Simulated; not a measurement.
Step 2 of the relaxation of C on the N site in TaN (P-6m2), charge 0: positions (Å) and forces (eV/Å). Method: PBE, PAW (plane waves to 420 eV). 4×4×3 shifted k-points, no spin polarisation. The relaxation began from host sites. No random moves were made, so the site's symmetry is held.

```
96
Lattice="8.8501 0.0000 0.0000 0.0000 10.2192 0.0000 0.0000 0.0000 11.5910" Properties=species:S:1:pos:R:3:forces:R:3 pbc="T T T"
Ta     0.0000    -0.0019     1.4469    0.0000    0.0221    0.0575
Ta     1.4725     2.5559     1.4376    0.0393   -0.0278    0.2079
C      0.0000     3.4066     0.0000    0.0000   -0.0012    0.0000
N      1.4845     0.8370     0.0000   -0.0247    0.0381    0.0000
Ta     0.0000    -0.0018     4.3464    0.0000    0.0291   -0.0328
Ta     1.4747     2.5549     4.3461   -0.0094    0.0106   -0.0577
N      0.0000     3.4065     2.9022    0.0000   -0.0012    0.0314
N      1.4734     0.8479     2.9003    0.0002   -0.0241    0.0420
Ta     0.0000    -0.0018     7.2446    0.0000    0.0291    0.0328
Ta     1.4747     2.5549     7.2450   -0.0094    0.0106    0.0577
N      0.0000     3.4066     5.7955    0.0000   -0.0014    0.0000
N      1.4742     0.8514     5.7955    0.0091   -0.0027    0.0000
Ta     0.0000    -0.0019    10.1442    0.0000    0.0221   -0.0575
Ta     1.4725     2.5559    10.1535    0.0393   -0.0278   -0.2079
N      0.0000     3.4065     8.6888    0.0000   -0.0012   -0.0314
N      1.4734     0.8479     8.6908    0.0002   -0.0241   -0.0420
Ta     0.0000     5.1070     1.4373    0.0000    0.0611    0.2139
Ta     1.4777     7.6685     1.4505   -0.0522   -0.1018   -0.0414
N      0.0000     8.5127     0.0000    0.0000    0.0382    0.0000
N      1.4823     5.9764     0.0000   -0.0184   -0.0342    0.0000
Ta     0.0000     5.1094     4.3458    0.0000   -0.0201   -0.0534
Ta     1.4749     7.6627     4.3471    0.0019    0.0051   -0.0088
N      0.0000     8.5145     2.8998    0.0000    0.0018   -0.0021
N      1.4784     5.9615     2.9002    0.0218    0.0151    0.0330
Ta     0.0000     5.1094     7.2453    0.0000   -0.0201    0.0534
Ta     1.4749     7.6627     7.2439    0.0019    0.0051    0.0088
N      0.0000     8.5146     5.7955    0.0000   -0.0002    0.0000
N      1.4749     5.9606     5.7955    0.0004    0.0071    0.0000
Ta     0.0000     5.1070    10.1537    0.0000    0.0611   -0.2139
Ta     1.4777     7.6685    10.1405   -0.0522   -0.1018    0.0414
N      0.0000     8.5145     8.6913    0.0000    0.0018    0.0021
N      1.4784     5.9615     8.6909    0.0218    0.0151   -0.0330
Ta     2.9537    -0.0046     1.4510   -0.0740    0.0898   -0.0516
Ta     4.4251     2.5544     1.4509    0.0000    0.0342   -0.0627
N      2.9629     3.4078     0.0000   -0.0375   -0.0136    0.0000
N      4.4251     0.8504     0.0000    0.0000   -0.0180    0.0000
Ta     2.9491     0.0004     4.3475    0.0096    0.0042   -0.0112
Ta     4.4251     2.5575     4.3461    0.0000   -0.0246    0.0094
N      2.9501     3.4111     2.9009    0.0315    0.0033    0.0288
N      4.4251     0.8514     2.9014    0.0000   -0.0019   -0.0048
Ta     2.9491     0.0004     7.2435    0.0096    0.0042    0.0112
Ta     4.4251     2.5575     7.2450    0.0000   -0.0246   -0.0094
N      2.9499     3.4075     5.7955    0.0029   -0.0016    0.0000
N      4.4251     0.8531     5.7955    0.0000   -0.0104    0.0000
Ta     2.9537    -0.0046    10.1400   -0.0740    0.0898    0.0516
Ta     4.4251     2.5544    10.1402    0.0000    0.0342    0.0627
N      2.9501     3.4111     8.6901    0.0315    0.0033   -0.0288
N      4.4251     0.8514     8.6896    0.0000   -0.0019    0.0048
Ta     2.9505     5.1111     1.4468   -0.0116   -0.0029    0.0587
Ta     4.4251     7.6646     1.4509    0.0000   -0.0348   -0.0340
N      2.9539     8.5142     0.0000   -0.0051    0.0097    0.0000
N      4.4251     5.9657     0.0000    0.0000   -0.0176    0.0000
Ta     2.9508     5.1108     4.3465   -0.0319   -0.0287   -0.0361
Ta     4.4251     7.6635     4.3490    0.0000    0.0295   -0.0371
N      2.9517     8.5149     2.9026   -0.0092    0.0072   -0.0069
N      4.4251     5.9631     2.8992    0.0000    0.0023    0.0037
Ta     2.9508     5.1108     7.2445   -0.0319   -0.0287    0.0361
Ta     4.4251     7.6635     7.2421    0.0000    0.0295    0.0371
N      2.9492     8.5159     5.7955    0.0068   -0.0014    0.0000
N      4.4251     5.9611     5.7955    0.0000    0.0126    0.0000
Ta     2.9505     5.1111    10.1442   -0.0116   -0.0029   -0.0587
Ta     4.4251     7.6646    10.1401    0.0000   -0.0348    0.0340
N      2.9517     8.5149     8.6884   -0.0092    0.0072    0.0069
N      4.4251     5.9631     8.6918    0.0000    0.0023   -0.0037
Ta     5.8965    -0.0046     1.4510    0.0740    0.0898   -0.0516
Ta     7.3776     2.5559     1.4376   -0.0393   -0.0278    0.2079
N      5.8872     3.4078     0.0000    0.0375   -0.0136    0.0000
N      7.3656     0.8370     0.0000    0.0247    0.0381    0.0000
Ta     5.9010     0.0004     4.3475   -0.0096    0.0042   -0.0112
Ta     7.3754     2.5549     4.3461    0.0094    0.0106   -0.0577
N      5.9000     3.4111     2.9009   -0.0315    0.0033    0.0288
N      7.3768     0.8479     2.9003   -0.0002   -0.0241    0.0420
Ta     5.9010     0.0004     7.2435   -0.0096    0.0042    0.0112
Ta     7.3754     2.5549     7.2450    0.0094    0.0106    0.0577
N      5.9002     3.4075     5.7955   -0.0029   -0.0016    0.0000
N      7.3759     0.8514     5.7955   -0.0091   -0.0027    0.0000
Ta     5.8965    -0.0046    10.1400    0.0740    0.0898    0.0516
Ta     7.3776     2.5559    10.1535   -0.0393   -0.0278   -0.2079
N      5.9000     3.4111     8.6901   -0.0315    0.0033   -0.0288
N      7.3768     0.8479     8.6908   -0.0002   -0.0241   -0.0420
Ta     5.8996     5.1111     1.4468    0.0116   -0.0029    0.0587
Ta     7.3724     7.6685     1.4505    0.0522   -0.1018   -0.0414
N      5.8962     8.5142     0.0000    0.0051    0.0097    0.0000
N      7.3679     5.9764     0.0000    0.0184   -0.0342    0.0000
Ta     5.8993     5.1108     4.3465    0.0319   -0.0287   -0.0361
Ta     7.3752     7.6627     4.3471   -0.0019    0.0051   -0.0088
N      5.8984     8.5149     2.9026    0.0092    0.0072   -0.0069
N      7.3717     5.9615     2.9002   -0.0218    0.0151    0.0330
Ta     5.8993     5.1108     7.2445    0.0319   -0.0287    0.0361
Ta     7.3752     7.6627     7.2439   -0.0019    0.0051    0.0088
N      5.9009     8.5159     5.7955   -0.0068   -0.0014    0.0000
N      7.3752     5.9606     5.7955   -0.0004    0.0071    0.0000
Ta     5.8996     5.1111    10.1442    0.0116   -0.0029   -0.0587
Ta     7.3724     7.6685    10.1405    0.0522   -0.1018    0.0414
N      5.8984     8.5149     8.6884    0.0092    0.0072    0.0069
N      7.3717     5.9615     8.6909   -0.0218    0.0151   -0.0330
```

The cell's energy here lies 0.009 eV above the relaxed end, reached after 4 steps.
